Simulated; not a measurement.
A calculation on LaF3 (P6₃/mmc, No. 194, 8 atoms in the cell; start mp-8354; a measured phase of this formula has another space group) returned lattice constant a 4.076 Å, lattice parameter c 7.208 Å, equilibrium volume per atom 12.97 Å³/atom.

Task: Which level of theory produced these numbers?
(A) r²SCAN+rVV10
(B) r²SCAN-D4
(C) r²SCAN
(D) LDA

Result: D, LDA

The others give: r²SCAN-D4 4.151 Å, 7.329 Å, 13.67 Å³/atom; r²SCAN+rVV10 4.143 Å, 7.313 Å, 13.59 Å³/atom; r²SCAN 4.159 Å, 7.341 Å, 13.75 Å³/atom.

Unless a cell is named, each level is at its own relaxed cell (LDA 12.97, r²SCAN 13.75, r²SCAN-D4 13.67, r²SCAN+rVV10 13.59 Å³/atom).

Caveats: the relaxation could not lower the start's symmetry, so the cell can be a saddle point above a distorted one (r²SCAN-D4, r²SCAN+rVV10, r²SCAN, LDA). The program's density-functional and Hartree–Fock values are scalar-relativistic unless marked +SOC, with PAW data made under PBE.

A start named mp-… is a Materials Project structure, which need not be a measured phase.
